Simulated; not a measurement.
A calculation on Ca(OH)2 (P-3m1, No. 164) returned lattice constant a 3.599 Å, lattice parameter c 4.985 Å, equilibrium volume per atom 11.19 Å³/atom.

**Question.** Which level of theory produced these numbers?
(A) HSE06
(B) PBEsol
(C) PBE-D4
(D) rVV10

**Answer.** A, HSE06

The others give: rVV10 3.599 Å, 4.804 Å, 10.78 Å³/atom; PBE-D4 3.594 Å, 4.832 Å, 10.81 Å³/atom; PBEsol 3.561 Å, 4.767 Å, 10.47 Å³/atom.

Unless a cell is named, each level is at its own relaxed cell (HSE06 11.19, PBE-D4 10.81, PBEsol 10.47, rVV10 10.78 Å³/atom).

Caveats: the relaxation could not lower the start's symmetry, so the cell can be a saddle point above a distorted one (rVV10, PBE-D4, PBEsol, HSE06). The program's density-functional and Hartree–Fock values are scalar-relativistic unless marked +SOC, with PAW data made under PBE.
